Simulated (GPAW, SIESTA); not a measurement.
A GPAW input for a self-consistent single point of WSi₂ (P1, 3 atoms in the cell) (DFT PBE, plane waves, GPAW PAW datasets PBE (gpaw-data 1.0.1)):

```python
from ase import Atoms
from ase.units import GPa
from gpaw import GPAW, PW

atoms = Atoms(['Si', 'Si', 'W'],
              cell=[[-1.605000, 1.605000, 3.915000],
                    [1.605000, -1.605000, 3.915000],
                    [1.605000, 1.605000, -3.915000]],
              positions=[[0.066741, 0.014607, 5.186768],
                         [-0.130610, 0.065165, 2.691104],
                         [0.063874, -0.079773, -0.047877]],
              pbc=True)

calc = GPAW(mode=PW(550),
            xc='PBE',
            kpts=(7, 7, 9),
            occupations={'name': 'methfessel-paxton', 'width': 0.136, 'order': 0},
            nbands=-9,
            convergence={'density': 1e-05, 'energy': 1e-05},
            symmetry={'symmorphic': False, 'tolerance': 0.0005},
            maxiter=120)

atoms.calc = calc

energy = atoms.get_potential_energy()
print('Energy (eV):', round(energy, 6))
forces = atoms.get_forces()
print('Forces (eV/Ang):')
print(forces.round(5))
stress = atoms.get_stress()
print('Stress (GPa, Voigt):', (stress / GPa).round(4))
```

Task: Write the same calculation as an input for SIESTA.

Result: One input that does it (others would too):

```
# files in the folder: Si.psml W.psml (PseudoDojo PBE standard)
SystemName  WSi2
SystemLabel siesta

NumberOfAtoms                3
NumberOfSpecies              2
%block ChemicalSpeciesLabel
  1 14 Si
  2 74 W
%endblock ChemicalSpeciesLabel
LatticeConstant              1.0 Ang
%block LatticeVectors
    -1.605000000    1.605000000    3.915000000
     1.605000000   -1.605000000    3.915000000
     1.605000000    1.605000000   -3.915000000
%endblock LatticeVectors
AtomicCoordinatesFormat      Ang
%block AtomicCoordinatesAndAtomicSpecies
     0.066740715    0.014607105    5.186768175  1
    -0.130610085    0.065164605    2.691104445  1
     0.063874185   -0.079773315   -0.047876535  2
%endblock AtomicCoordinatesAndAtomicSpecies

XC.functional                GGA
XC.authors                   PBE
PAO.BasisSize                TZP
PAO.EnergyShift              0.01 Ry
MeshCutoff                   300 Ry
%block kgrid.MonkhorstPack
    7   0   0  0.0
    0   7   0  0.0
    0   0   9  0.0
%endblock kgrid.MonkhorstPack
OccupationFunction           MP
OccupationMPOrder            0
ElectronicTemperature        1578.21 K

MaxSCFIterations             150
SCF.Mixer.Method             Pulay
SCF.Mixer.Weight             0.25
SCF.Mixer.History            8
SCF.DM.Tolerance             1.0E-05
Diag.ParallelOverK           true
WriteForces                  true
Charge.Mulliken              end
```

Basis, cutoffs, solver keys and any potentials are the target program's own. This input uses DFT, GGA PBE, numerical atomic orbitals TZP, PseudoDojo PBE standard norm-conserving potentials (rewritten from UPF to PSML).

The starting cell has typed, rounded lattice constants, without a prior relaxation at this level. Its atoms were displaced at random from the sites of space group no. 139.
